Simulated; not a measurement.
Step 6 of a relaxation of a melt-quenched model of amorphous Si39N60 on 4H silicon carbide (0001). It is a model cell: composition and starting density were chosen by hand.

```
CELL_PARAMETERS angstrom
      9.28226     0.00000     0.00000
      0.00000    10.71824     0.00000
      0.00000     0.00000    21.61861
ATOMIC_POSITIONS crystal
  C  0.00291 0.15723 0.01558
  C  0.14043 0.40889 0.01313
  C  0.98432 0.65600 0.01169
  C  0.16237 0.90858 0.01752
  C  0.31242 0.16081 0.00961
  C  0.46706 0.40165 0.01141
  C  0.32746 0.66181 0.00476
  C  0.49967 0.91231 0.01385
  C  0.65666 0.16585 0.01444
  C  0.81062 0.41888 0.02150
  C  0.67276 0.66278 0.00675
  C  0.83676 0.91535 0.01003
  C  0.99665 0.99679 0.13157
  C  0.16025 0.24725 0.13323
  C  0.98997 0.49631 0.13175
  C  0.15998 0.74492 0.12647
  C  0.32849 0.99774 0.12758
  C  0.49110 0.24465 0.13105
  C  0.32114 0.49705 0.12968
  C  0.49448 0.74364 0.12626
  C  0.66323 0.99706 0.12780
  C  0.82894 0.24446 0.13243
  C  0.65002 0.49636 0.12786
  C  0.82707 0.74775 0.13011
  C  0.16647 0.08201 0.24787
  C  0.99752 0.33040 0.24774
  C  0.16064 0.58290 0.24766
  C  0.99744 0.83036 0.24670
  C  0.49773 0.08220 0.24807
  C  0.33110 0.33364 0.24892
  C  0.49332 0.58221 0.24790
  C  0.32729 0.83158 0.24519
  C  0.83272 0.07882 0.24689
  C  0.66354 0.33117 0.24800
  C  0.82409 0.57961 0.24539
  C  0.65915 0.83182 0.24504
  C  0.00787 0.99845 0.36409
  C  0.17004 0.25143 0.36562
  C  0.99309 0.49861 0.36050
  C  0.16219 0.74984 0.36903
  C  0.33534 0.99861 0.36520
  C  0.50251 0.25365 0.36808
  C  0.32802 0.50354 0.36603
  C  0.49331 0.75300 0.36430
  C  0.67122 0.99933 0.36271
  C  0.83751 0.24386 0.36162
  C  0.66270 0.49884 0.36804
  C  0.82795 0.74995 0.35713
  Si 0.99924 0.98589 0.04499
  Si 0.16202 0.25051 0.04784
  Si 0.97872 0.49442 0.04455
  Si 0.15235 0.73955 0.03627
  Si 0.33203 0.99049 0.03629
  Si 0.48514 0.23939 0.04401
  Si 0.31017 0.48991 0.04212
  Si 0.49353 0.74844 0.03649
  Si 0.66345 0.99474 0.03746
  Si 0.79896 0.26217 0.04843
  Si 0.63852 0.49062 0.03732
  Si 0.83035 0.75109 0.04319
  Si 0.16452 0.07910 0.16006
  Si 0.99403 0.33097 0.16112
  Si 0.15684 0.58137 0.15947
  Si 0.99639 0.82902 0.15901
  Si 0.49583 0.07790 0.15907
  Si 0.32744 0.33118 0.16126
  Si 0.48930 0.58065 0.15904
  Si 0.32724 0.83000 0.15569
  Si 0.82842 0.07680 0.15968
  Si 0.65676 0.33121 0.16001
  Si 0.82033 0.57910 0.15761
  Si 0.65850 0.83122 0.15704
  Si 0.00133 0.99725 0.27657
  Si 0.16546 0.24880 0.27770
  Si 0.99270 0.49812 0.27431
  Si 0.16303 0.74903 0.27772
  Si 0.33184 0.99710 0.27702
  Si 0.49747 0.24971 0.27875
  Si 0.32745 0.50079 0.27774
  Si 0.49260 0.75012 0.27565
  Si 0.66532 0.99764 0.27566
  Si 0.83226 0.24488 0.27545
  Si 0.65988 0.49788 0.27780
  Si 0.82668 0.74768 0.27191
  Si 0.00629 0.16424 0.39512
  Si 0.15945 0.41971 0.39182
  Si 0.98678 0.66476 0.38898
  Si 0.17100 0.91594 0.39919
  Si 0.33806 0.16635 0.39412
  Si 0.49185 0.42328 0.39952
  Si 0.32970 0.67018 0.39700
  Si 0.50534 0.92084 0.39417
  Si 0.67436 0.16647 0.39285
  Si 0.83258 0.40708 0.39079
  Si 0.66375 0.67047 0.38924
  Si 0.84200 0.91381 0.38861
  Si 0.89624 0.93559 0.92352
  Si 0.68335 0.84729 0.49716
  Si 0.16431 0.12920 0.88184
  Si 0.28797 0.51037 0.50970
  Si 0.00574 0.75678 0.82594
  Si 0.39639 0.89899 0.66906
  Si 0.81784 0.16840 0.65597
  Si 0.52615 0.09651 0.50239
  Si 0.97117 0.49844 0.49481
  Si 0.04387 0.38268 0.71056
  Si 0.65276 0.01100 0.82878
  Si 0.74248 0.39376 0.72548
  Si 0.91227 0.92737 0.72442
  Si 0.32078 0.43179 0.64718
  Si 0.12090 0.39762 0.92561
  Si 0.52816 0.65187 0.65456
  Si 0.93043 0.77722 0.51896
  Si 0.88715 0.63297 0.70864
  Si 0.93076 0.36002 0.84569
  Si 0.05532 0.11865 0.63100
  Si 0.34071 0.73359 0.78947
  Si 0.62406 0.27941 0.83033
  Si 0.75241 0.86880 0.63892
  Si 0.24374 0.80669 0.53829
  Si 0.83593 0.23776 0.51460
  Si 0.07472 0.59697 0.60754
  Si 0.17943 0.09137 0.50349
  Si 0.29241 0.58960 0.87472
  Si 0.90078 0.62914 0.93240
  Si 0.40606 0.33101 0.93340
  Si 0.38693 0.15266 0.76121
  Si 0.36745 0.14787 0.61758
  Si 0.17532 0.96770 0.75435
  Si 0.58831 0.27228 0.60797
  Si 0.75260 0.49429 0.59660
  Si 0.52695 0.61124 0.50931
  Si 0.44644 0.46274 0.76100
  Si 0.70131 0.76483 0.78443
  Si 0.71990 0.18624 0.92954
  N  0.68285 0.16881 0.47334
  N  0.87555 0.78516 0.68130
  N  0.70791 0.35235 0.56441
  N  0.35047 0.14768 0.47449
  N  0.55819 0.27391 0.90348
  N  0.85935 0.66881 0.78782
  N  0.97836 0.49362 0.89559
  N  0.91750 0.77768 0.89594
  N  0.07790 0.27682 0.87422
  N  0.08123 0.74392 0.56758
  N  0.23563 0.51468 0.58806
  N  0.18388 0.92372 0.48379
  N  0.95237 0.64945 0.46696
  N  0.18306 0.69837 0.83366
  N  0.79311 0.26509 0.86209
  N  0.14612 0.44988 0.47197
  N  0.32959 0.65900 0.94227
  N  0.30677 0.84789 0.73568
  N  0.03098 0.89102 0.78604
  N  0.20328 0.11337 0.58292
  N  0.74961 0.91737 0.78102
  N  0.34621 0.32170 0.75150
  N  0.53391 0.11885 0.58098
  N  0.22903 0.36504 0.71084
  N  0.53616 0.93832 0.47690
  N  0.24397 0.08663 0.80504
  N  0.86494 0.38100 0.46822
  N  0.43599 0.52908 0.68662
  N  0.68367 0.26549 0.67985
  N  0.79518 0.01194 0.67160
  N  0.76007 0.52228 0.67748
  N  0.40204 0.58442 0.80784
  N  0.05657 0.01588 0.91255
  N  0.61331 0.40687 0.78262
  N  0.74625 0.03255 0.89755
  N  0.51175 0.80415 0.82722
  N  0.59549 0.59601 0.58408
  N  0.02206 0.16016 0.47465
  N  0.33566 0.67540 0.49158
  N  0.37953 0.06762 0.68807
  N  0.35513 0.83197 0.59993
  N  0.28747 0.19768 0.94313
  N  0.49937 0.91194 0.84673
  N  0.29151 0.43568 0.89656
  N  0.07014 0.00520 0.68995
  N  0.91317 0.20196 0.97631
  N  0.85087 0.88844 0.46705
  N  0.77008 0.81584 0.56581
  N  0.04630 0.55539 0.68514
  N  0.89188 0.15297 0.58145
  N  0.46146 0.46820 0.48026
  N  0.57555 0.82510 0.66983
  N  0.40878 0.30646 0.61729
  N  0.98916 0.24252 0.67687
  N  0.90972 0.39136 0.76698
  N  0.92775 0.52467 0.57120
  N  0.64665 0.69543 0.46855
  N  0.58973 0.72699 0.72006
  N  0.55990 0.14048 0.79649
  N  0.71152 0.60660 0.95097
```

All values below come from PBE, scalar-relativistic without spin-orbit coupling (plane waves to 420 eV, PAW). Sampling: a 2×1×1 Γ-centred mesh; Fermi-Dirac width 0.05 eV; no spin polarisation.

Question: Predict the force on each atom.

Answer: 
| atom | Fx | Fy | Fz |
|---|---|---|---|
| C1 | -0.41 | -0.09 | -0.26 |
| C2 | -0.05 | 0.15 | -0.02 |
| C3 | 0.05 | -0.12 | -0.03 |
| C4 | 0.08 | -0.13 | 0.02 |
| C5 | 0.34 | -0.07 | 0.08 |
| C6 | 0.17 | 0.22 | 0.00 |
| C7 | 0.01 | -0.05 | -0.22 |
| C8 | 0.04 | -0.08 | -0.03 |
| C9 | -0.14 | -0.03 | 0.02 |
| C10 | 0.02 | 0.14 | 0.09 |
| C11 | -0.28 | -0.43 | -0.31 |
| C12 | 0.10 | 0.02 | 0.07 |
| C13 | 0.01 | -0.02 | -0.03 |
| C14 | 0.03 | 0.02 | 0.04 |
| C15 | -0.04 | 0.03 | -0.02 |
| C16 | 0.01 | -0.01 | -0.02 |
| C17 | -0.02 | 0.01 | 0.07 |
| C18 | 0.00 | 0.02 | 0.02 |
| C19 | -0.03 | 0.01 | 0.03 |
| C20 | -0.02 | 0.08 | 0.07 |
| C21 | 0.02 | -0.04 | 0.07 |
| C22 | -0.09 | 0.07 | 0.01 |
| C23 | -0.02 | -0.07 | 0.01 |
| C24 | -0.05 | -0.01 | -0.02 |
| C25 | 0.01 | -0.01 | 0.01 |
| C26 | 0.00 | 0.01 | 0.01 |
| C27 | -0.01 | 0.01 | -0.01 |
| C28 | 0.01 | 0.00 | -0.02 |
| C29 | 0.00 | -0.01 | 0.00 |
| C30 | 0.00 | -0.01 | 0.02 |
| C31 | -0.01 | 0.02 | 0.02 |
| C32 | 0.00 | -0.01 | 0.00 |
| C33 | 0.00 | 0.01 | -0.03 |
| C34 | -0.02 | -0.01 | 0.02 |
| C35 | 0.01 | 0.03 | -0.04 |
| C36 | 0.01 | 0.00 | -0.01 |
| C37 | -0.01 | -0.02 | -0.01 |
| C38 | 0.01 | 0.00 | 0.00 |
| C39 | 0.01 | 0.01 | -0.04 |
| C40 | -0.03 | -0.01 | -0.03 |
| C41 | -0.01 | -0.01 | -0.03 |
| C42 | -0.01 | -0.02 | 0.00 |
| C43 | -0.01 | -0.01 | -0.08 |
| C44 | 0.00 | 0.00 | -0.02 |
| C45 | 0.00 | 0.00 | 0.00 |
| C46 | -0.01 | -0.01 | -0.02 |
| C47 | 0.00 | 0.02 | -0.02 |
| C48 | 0.00 | 0.02 | -0.05 |
| Si49 | -0.03 | 0.14 | -0.13 |
| Si50 | 0.02 | -0.16 | -0.24 |
| Si51 | 0.02 | 0.05 | -0.06 |
| Si52 | -0.12 | 0.05 | 0.00 |
| Si53 | -0.06 | 0.09 | -0.11 |
| Si54 | 0.02 | -0.11 | 0.00 |
| Si55 | -0.01 | 0.00 | -0.05 |
| Si56 | 0.07 | -0.10 | -0.03 |
| Si57 | -0.02 | 0.13 | -0.06 |
| Si58 | 0.23 | -0.30 | -0.30 |
| Si59 | 0.06 | 0.12 | -0.06 |
| Si60 | 0.17 | 0.18 | -0.09 |
| Si61 | 0.03 | 0.01 | 0.03 |
| Si62 | -0.02 | -0.02 | -0.01 |
| Si63 | 0.05 | -0.01 | 0.00 |
| Si64 | 0.02 | -0.01 | -0.01 |
| Si65 | -0.01 | 0.03 | 0.00 |
| Si66 | 0.00 | 0.01 | 0.00 |
| Si67 | -0.03 | 0.01 | -0.02 |
| Si68 | 0.01 | 0.00 | 0.01 |
| Si69 | -0.02 | 0.03 | -0.01 |
| Si70 | 0.01 | -0.02 | 0.04 |
| Si71 | -0.01 | -0.03 | 0.00 |
| Si72 | -0.04 | -0.01 | 0.02 |
| Si73 | 0.01 | 0.01 | 0.02 |
| Si74 | 0.00 | 0.00 | 0.00 |
| Si75 | 0.01 | -0.01 | 0.03 |
| Si76 | 0.02 | -0.01 | 0.00 |
| Si77 | 0.00 | -0.01 | 0.01 |
| Si78 | 0.01 | 0.01 | -0.01 |
| Si79 | 0.02 | 0.00 | 0.01 |
| Si80 | -0.02 | 0.01 | -0.01 |
| Si81 | -0.01 | -0.01 | 0.02 |
| Si82 | -0.01 | 0.01 | 0.03 |
| Si83 | 0.00 | 0.00 | 0.00 |
| Si84 | -0.02 | 0.00 | 0.04 |
| Si85 | -0.01 | 0.02 | -0.02 |
| Si86 | -0.02 | 0.02 | 0.04 |
| Si87 | -0.01 | 0.00 | 0.03 |
| Si88 | -0.02 | -0.01 | 0.09 |
| Si89 | 0.03 | 0.00 | 0.02 |
| Si90 | 0.01 | 0.01 | 0.09 |
| Si91 | 0.04 | -0.01 | 0.04 |
| Si92 | 0.02 | -0.01 | 0.04 |
| Si93 | 0.02 | 0.01 | 0.01 |
| Si94 | 0.01 | 0.00 | 0.08 |
| Si95 | 0.01 | 0.00 | 0.03 |
| Si96 | 0.02 | -0.01 | 0.03 |
| Si97 | -0.03 | 0.04 | -0.01 |
| Si98 | -0.02 | 0.00 | -0.09 |
| Si99 | 0.15 | 0.42 | -0.04 |
| Si100 | -0.02 | -0.03 | 0.09 |
| Si101 | 0.12 | 0.00 | -0.10 |
| Si102 | -0.29 | -0.06 | -0.17 |
| Si103 | 0.07 | 0.01 | 0.03 |
| Si104 | -0.01 | 0.00 | 0.01 |
| Si105 | -0.04 | 0.00 | -0.02 |
| Si106 | 0.05 | -0.13 | -0.07 |
| Si107 | 0.05 | 0.04 | 0.00 |
| Si108 | 0.02 | -0.16 | 0.09 |
| Si109 | 0.19 | 0.05 | 0.10 |
| Si110 | -0.01 | -0.04 | -0.10 |
| Si111 | -0.04 | -0.15 | 0.03 |
| Si112 | 0.66 | -0.64 | -0.02 |
| Si113 | -0.04 | -0.02 | -0.05 |
| Si114 | 0.28 | 0.04 | 0.10 |
| Si115 | 0.10 | 0.02 | -0.05 |
| Si116 | 0.20 | 0.02 | -0.10 |
| Si117 | -0.04 | 0.20 | -0.21 |
| Si118 | -0.02 | -0.02 | 0.08 |
| Si119 | 0.19 | 0.08 | -0.01 |
| Si120 | 0.30 | 0.09 | 0.45 |
| Si121 | 0.02 | 0.03 | 0.01 |
| Si122 | 0.09 | -0.05 | -0.06 |
| Si123 | 0.03 | -0.05 | 0.11 |
| Si124 | -0.01 | 0.02 | -0.14 |
| Si125 | 0.24 | -0.17 | -0.09 |
| Si126 | 0.03 | -0.04 | -0.06 |
| Si127 | -0.03 | 0.14 | 0.00 |
| Si128 | -0.10 | -0.08 | -0.03 |
| Si129 | 0.01 | -0.03 | -0.03 |
| Si130 | -0.02 | 0.09 | -0.06 |
| Si131 | -0.10 | -0.07 | -0.25 |
| Si132 | 0.07 | 0.01 | 0.14 |
| Si133 | -0.04 | -0.09 | -0.05 |
| Si134 | 0.00 | 0.23 | -0.20 |
| Si135 | 0.24 | 0.01 | -0.02 |
| N136 | 0.03 | 0.01 | 0.00 |
| N137 | -0.07 | 0.02 | 0.08 |
| N138 | 0.09 | 0.00 | 0.08 |
| N139 | -0.02 | 0.03 | -0.05 |
| N140 | -0.15 | 0.04 | 0.03 |
| N141 | -0.01 | 0.03 | 0.00 |
| N142 | 0.00 | 0.06 | 0.11 |
| N143 | -0.16 | 0.04 | 0.17 |
| N144 | 0.07 | 0.01 | -0.07 |
| N145 | -0.07 | -0.08 | 0.00 |
| N146 | 0.02 | -0.04 | 0.08 |
| N147 | -0.03 | 0.02 | -0.23 |
| N148 | 0.00 | 0.00 | 0.03 |
| N149 | 0.00 | 0.00 | 0.02 |
| N150 | -0.24 | -0.11 | 0.09 |
| N151 | 0.02 | -0.02 | -0.02 |
| N152 | 0.05 | 0.05 | 0.36 |
| N153 | 0.07 | -0.09 | 0.12 |
| N154 | -0.06 | -0.10 | -0.06 |
| N155 | -0.03 | 0.15 | 0.06 |
| N156 | -0.07 | -0.19 | 0.01 |
| N157 | 0.08 | -0.05 | 0.01 |
| N158 | 0.06 | 0.03 | -0.06 |
| N159 | -0.20 | 0.05 | 0.02 |
| N160 | 0.00 | -0.01 | -0.11 |
| N161 | -0.04 | -0.01 | 0.08 |
| N162 | -0.01 | 0.04 | -0.03 |
| N163 | -0.14 | -0.02 | -0.08 |
| N164 | 0.02 | 0.06 | 0.05 |
| N165 | -0.14 | -0.04 | -0.08 |
| N166 | -0.09 | 0.01 | 0.05 |
| N167 | 0.04 | -0.12 | -0.05 |
| N168 | -0.10 | -0.44 | 0.23 |
| N169 | 0.07 | 0.07 | -0.06 |
| N170 | -0.03 | 0.02 | 0.02 |
| N171 | -0.11 | -0.02 | 0.09 |
| N172 | -0.22 | 0.07 | 0.05 |
| N173 | -0.05 | 0.03 | -0.05 |
| N174 | -0.02 | -0.05 | -0.14 |
| N175 | -0.03 | -0.01 | 0.06 |
| N176 | -0.16 | 0.41 | -0.13 |
| N177 | 0.17 | 0.04 | 0.02 |
| N178 | 0.00 | 0.03 | -0.02 |
| N179 | 0.00 | -0.02 | 0.02 |
| N180 | -0.15 | 0.00 | -0.01 |
| N181 | -0.17 | 0.05 | 0.49 |
| N182 | -0.01 | -0.02 | 0.02 |
| N183 | 0.03 | 0.06 | -0.03 |
| N184 | -0.10 | -0.01 | 0.06 |
| N185 | -0.05 | -0.07 | 0.09 |
| N186 | 0.03 | -0.04 | -0.11 |
| N187 | -0.24 | -0.24 | -0.13 |
| N188 | -0.05 | 0.08 | 0.12 |
| N189 | 0.01 | 0.15 | 0.05 |
| N190 | -0.01 | 0.01 | -0.17 |
| N191 | 0.00 | 0.02 | 0.03 |
| N192 | 0.00 | -0.02 | -0.01 |
| N193 | 0.05 | 0.22 | 0.35 |
| N194 | -0.04 | 0.02 | -0.02 |
| N195 | -0.13 | 0.36 | 0.48 |
(forces in eV/Å)
